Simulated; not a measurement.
Base system: YOF (space group P4/nmm, No. 129; a cell from a computed database, its experimental status unchecked).

```
CELL_PARAMETERS angstrom
      3.81086     0.00000     0.00000
      0.00000     3.81086     0.00000
      0.00000     0.00000     5.42129
ATOMIC_POSITIONS crystal
  Y  0.50000 0.00000 0.71138
  Y  0.00000 0.50000 0.28862
  O  0.00000 0.00000 0.50000
  O  0.50000 0.50000 0.50000
  F  0.50000 0.50000 0.00000
  F  0.00000 0.00000 0.00000
```

Calculations: PBEsol, not spin-polarised, no spin-orbit coupling.

For the base:

The gap between the host's bands comes out as 5.03 eV and the gap character is indirect, A–Z (53 % along) → Γ.

The change: hole doping at 3.0×10^21 cm⁻³ (0.236 per cell), with a uniform compensating background at fixed cell and a 300 K Fermi–Dirac width.

What does the calculation give for the gap between the host's bands after the change?

The gap between the host's bands increases by 0.25 eV (5.03 eV → 5.28 eV).

What does the calculation give for the Fermi level from band edge after the change?

The Fermi level relative to the doped band's edge (positive inside the band; to 0.05 eV) is +0.10 eV.

What happens to the largest internal atomic displacement?

The largest internal atomic displacement is 0.030 Å.

What does the calculation give for the gap character after the change?

The gap character stays indirect, A–Z (53 % along) → Γ.

Charged cell with a jellium background: band edges are those of the host's band count, energies are not comparable with the neutral cell, and many-body gap narrowing is missing. Stability against distortions and against spin polarisation of the holes was not tested.
